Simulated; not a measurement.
Candidates (primitive cells; geometry: relaxed with this functional, without spin-orbit coupling):
A. Cu (Fm-3m), a = b = c = 2.5205 Å, α = β = γ = 60.00°
B. PdTe (P6_3/mmc), a = b = 4.1572 Å, c = 5.6125 Å, α = β = 90.00°, γ = 120.00°
C. CuZn (Pm-3m), a = b = c = 2.9072 Å, α = β = γ = 90.00°
D. Ca (Fm-3m), a = 3.856 Å, b = 3.856 Å, c = 3.856 Å, α = 60.00°, β = 60.00°, γ = 60.00°
E. PdSb (P6_3/mmc), a = b = 4.0886 Å, c = 5.5683 Å, α = β = 90.00°, γ = 120.00°

### Question
Order them by resistivity at 300 K (highest first) at the level PBEsol, DFPT electron-phonon coupling, linearised Boltzmann equation run with an electronic-structure code.

### Answer
B (23 μΩ·cm), E (14.7 μΩ·cm), D (9.7 μΩ·cm), C (4.4 μΩ·cm), A (1.66 μΩ·cm)

Metals; harmonic phonons alone scatter; means over directions. Halving the electron mesh moves these values by up to 10 %; q meshes are mostly untested. Some of the runs warned that the eigensolver left states short of its tolerance. Spin-orbit coupling is left out.

Formula and space group known from diffraction (Crystallography Open Database), not checked to be the room-temperature form: PdSb (P6_3/mmc), PdTe (P6_3/mmc).
